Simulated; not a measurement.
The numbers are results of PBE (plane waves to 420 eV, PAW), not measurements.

Electrostatic potential energy of an electron, averaged over planes parallel to the surface, in eV from the Fermi level, for Cu on the 1x1 (111) surface of fcc Cu, one in a 2x2 cell, started at the site 'bridge Cu-Cu (span 2.6 Å)':

(z (Å), V (eV)): (5.38, 4.81); (5.67, 4.81); (5.95, 4.81); (6.23, 4.80); (6.52, 4.79); (6.80, 4.78); (7.08, 4.75); (7.37, 4.68); (7.65, 4.55); (7.93, 4.28); (8.22, 3.72); (8.50, 2.56); (8.78, -0.15); (9.07, -7.03); (9.35, -14.34); (9.63, -17.11); (9.92, -14.68); (10.20, -7.70); (10.48, -1.23); (10.77, -0.29); (11.05, -4.90); (11.33, -12.61); (11.62, -16.92); (11.90, -16.11); (12.18, -10.29); (12.47, -2.77); (12.75, 0.02); (13.03, -2.65); (13.32, -10.13); (13.60, -16.02); (13.88, -16.94); (14.17, -12.70); (14.45, -4.99); (14.73, -0.24); (15.02, -0.98); (15.30, -7.19); (15.58, -14.34); (15.87, -17.12); (16.15, -14.71); (16.43, -7.69); (16.72, -0.88); (17.00, 0.94); (17.28, 0.04); (17.57, -0.92); (17.85, -0.97); (18.13, 0.09); (18.42, 1.93); (18.70, 3.09); (18.98, 3.48); (19.27, 3.67); (19.55, 3.77); (19.83, 3.81); (20.12, 3.84); (20.40, 3.85); (20.68, 3.86); (20.97, 3.86); (21.25, 3.86); (21.53, 3.86); (21.82, 3.86); (22.10, 3.86)

Model: 17-atom slab, 6.2 Å thick at the start under the adsorbate (thin: gaps and levels are the slab's own), 6x6x1 mesh, Fermi-Dirac 0.1 eV, dipole correction, 8 atoms held, the rest relaxed; symmetry of the start imposed; no spin, no spin-orbit, no U, no dispersion correction. At the end it is bonded to 3 Cu. In PBE it is, or lies within 0.03 eV of, the lowest of the starts that converged.

Question: The surface cell has an area of 22.82 Å². What dipole along the normal does the step between the two vacuum levels imply?

Answer: the top vacuum level lies 0.95 eV below the bottom one; p = −ε₀ A ΔV (ε₀ = 0.005526 e/(V·Å)) gives 0.12 e·Å a cell.
